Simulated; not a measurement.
Cell of MoS2 on SiC-ML (MoS2 trigonal-prismatic (1H); facing atoms over hollows or bridges; SiC-ML a predicted or substrate-bound sheet, here free; layers strained to one cell), atoms relaxed in a fixed cell:

```xyz
5
Lattice="3.0912 0.0000 0.0000 -1.5456 2.6771 0.0000 0.0000 0.0000 24.4700" Properties=species:S:1:pos:R:3 pbc="T T T"
Si     0.0000     1.7847     9.1244
C      1.5456     0.8924     9.1037
S      0.0000     0.0000    12.2440
Mo     1.5456     0.8924    13.8344
S      0.0000     0.0000    15.4235
```

All values below come from PBE+D3(BJ) (plane waves to 420 eV, PAW). Spin–orbit coupling is left out; the runs are not spin-polarised. Its k-point mesh 12×12×1, Fermi–Dirac width 0.01 eV. A dipole correction is on.

Problem. Give the plane-averaged electrostatic potential energy of an electron along the normal (the smooth PAW potential), about its mean over the cell, from 5 Å under the lowest atom to 5 Å over the highest.

Solution. 
```json
[
 {"z (Å)": "4.214", "V (eV)": "4.17"},
 {"z (Å)": "4.486", "V (eV)": "4.17"},
 {"z (Å)": "4.758", "V (eV)": "4.17"},
 {"z (Å)": "5.030", "V (eV)": "4.17"},
 {"z (Å)": "5.302", "V (eV)": "4.17"},
 {"z (Å)": "5.574", "V (eV)": "4.17"},
 {"z (Å)": "5.846", "V (eV)": "4.17"},
 {"z (Å)": "6.118", "V (eV)": "4.16"},
 {"z (Å)": "6.389", "V (eV)": "4.15"},
 {"z (Å)": "6.661", "V (eV)": "4.12"},
 {"z (Å)": "6.933", "V (eV)": "4.06"},
 {"z (Å)": "7.205", "V (eV)": "3.92"},
 {"z (Å)": "7.477", "V (eV)": "3.62"},
 {"z (Å)": "7.749", "V (eV)": "2.95"},
 {"z (Å)": "8.021", "V (eV)": "1.50"},
 {"z (Å)": "8.293", "V (eV)": "-1.60"},
 {"z (Å)": "8.565", "V (eV)": "-8.47"},
 {"z (Å)": "8.836", "V (eV)": "-17.49"},
 {"z (Å)": "9.108", "V (eV)": "-21.80"},
 {"z (Å)": "9.380", "V (eV)": "-17.82"},
 {"z (Å)": "9.652", "V (eV)": "-9.05"},
 {"z (Å)": "9.924", "V (eV)": "-2.06"},
 {"z (Å)": "10.196", "V (eV)": "1.19"},
 {"z (Å)": "10.468", "V (eV)": "2.68"},
 {"z (Å)": "10.740", "V (eV)": "3.19"},
 {"z (Å)": "11.011", "V (eV)": "2.92"},
 {"z (Å)": "11.283", "V (eV)": "1.59"},
 {"z (Å)": "11.555", "V (eV)": "-2.03"},
 {"z (Å)": "11.827", "V (eV)": "-6.95"},
 {"z (Å)": "12.099", "V (eV)": "-9.39"},
 {"z (Å)": "12.507", "V (eV)": "-9.77"},
 {"z (Å)": "12.779", "V (eV)": "-8.30"},
 {"z (Å)": "13.051", "V (eV)": "-8.37"},
 {"z (Å)": "13.323", "V (eV)": "-13.53"},
 {"z (Å)": "13.594", "V (eV)": "-19.12"},
 {"z (Å)": "13.866", "V (eV)": "-21.00"},
 {"z (Å)": "14.138", "V (eV)": "-18.02"},
 {"z (Å)": "14.410", "V (eV)": "-12.04"},
 {"z (Å)": "14.682", "V (eV)": "-7.86"},
 {"z (Å)": "14.954", "V (eV)": "-8.74"},
 {"z (Å)": "15.226", "V (eV)": "-9.88"},
 {"z (Å)": "15.498", "V (eV)": "-9.63"},
 {"z (Å)": "15.770", "V (eV)": "-7.82"},
 {"z (Å)": "16.041", "V (eV)": "-3.30"},
 {"z (Å)": "16.313", "V (eV)": "1.08"},
 {"z (Å)": "16.585", "V (eV)": "2.98"},
 {"z (Å)": "16.857", "V (eV)": "3.78"},
 {"z (Å)": "17.129", "V (eV)": "4.11"},
 {"z (Å)": "17.401", "V (eV)": "4.25"},
 {"z (Å)": "17.673", "V (eV)": "4.31"},
 {"z (Å)": "17.945", "V (eV)": "4.34"},
 {"z (Å)": "18.217", "V (eV)": "4.35"},
 {"z (Å)": "18.488", "V (eV)": "4.35"},
 {"z (Å)": "18.760", "V (eV)": "4.36"},
 {"z (Å)": "19.032", "V (eV)": "4.36"},
 {"z (Å)": "19.304", "V (eV)": "4.36"},
 {"z (Å)": "19.576", "V (eV)": "4.36"},
 {"z (Å)": "19.848", "V (eV)": "4.36"},
 {"z (Å)": "20.120", "V (eV)": "4.36"},
 {"z (Å)": "20.392", "V (eV)": "4.36"}
]
```
